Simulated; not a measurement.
LaFeO3: pressure series

The parent structure is LaFeO₃ in the cubic perovskite structure (space group Pm-3m, No. 221; a = 3.8087 Å; ferromagnetic, in a reduced-moment state with 2.9 μB per formula unit, not high-spin).

Cell and atoms are relaxed at each pressure.

Calculations: PBEsol, PAW, 420 eV (no SOC).

Notes on the quantities. enthalpy: H = E + PV relative to the base's energy.

```csv
case,lattice parameter a,enthalpy
base,3.809 Å,–
pressure −2 GPa,3.823 Å,-0.14 eV/atom
pressure −1 GPa,3.816 Å,-0.07 eV/atom
pressure 0.3 GPa,3.807 Å,+0.02 eV/atom
pressure 0.7 GPa,3.804 Å,+0.05 eV/atom
pressure 1.5 GPa,3.797 Å,+0.10 eV/atom
pressure 3 GPa,3.786 Å,+0.21 eV/atom
pressure 5 GPa,3.772 Å,+0.34 eV/atom
pressure 7.5 GPa,3.757 Å,+0.51 eV/atom
pressure 10 GPa,3.743 Å,+0.67 eV/atom
```

Load acts through the strain it causes; cell and atoms are relaxed under it. No phonon test of stability was made. Competing high-pressure phases were not computed. No Hubbard U is applied and the magnetic state is the run's own (LaFeO3 ferromagnetic); small cells can't hold the antiferromagnetic order that many such compounds have, so gaps, moments and lattice parameters can be off. The moment falls to 2.5 μB per formula unit at 10 GPa. Many cubic perovskites are stable only at high temperature; tilts and polar distortions were not tested. In its common phase, real LaFeO3 is an antiferromagnetic insulator with high-spin Fe³⁺ at low temperature; high-spin iron is larger, so the lattice parameters here are those of the reduced-moment state and not of the real material.
